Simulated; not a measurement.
The reference is ZrS₂ in the CdI2 type structure (space group P-3m1, No. 164; a = 3.635 Å, c = 5.720 Å; layered, stacked along the Cartesian z axis). Axes: x lies along a and z along c of the hexagonal cell.

Level of theory: PBE-D3(BJ), PAW, 420 eV (spin-orbit coupling left out).

One thing is altered: the cell is scaled by 1.0150 in all directions; the atoms relax in the strained cell.

Predict the stress tensor and what it implies for the stiffness.

Stress of the strained cell less that of the base (GPa, compression positive):
```
  -2.37    0.00    0.00
   0.00   -2.37    0.00
   0.00    0.00   -0.75
```

Then B = −ΔP/(ΔV/V₀) with ΔV/V₀ = 0.0457 gives secant stiffness values (nonlinear terms included at this strain): B (at held cell shape, above the free-shape value) ≈ 40 GPa.

As a check, the harmonic strain energy −½ V₀ Δσ:ε is 5.6 meV/atom; the computed energy rise is 5.9 meV/atom.

Whether these cells are dynamically stable was not tested.
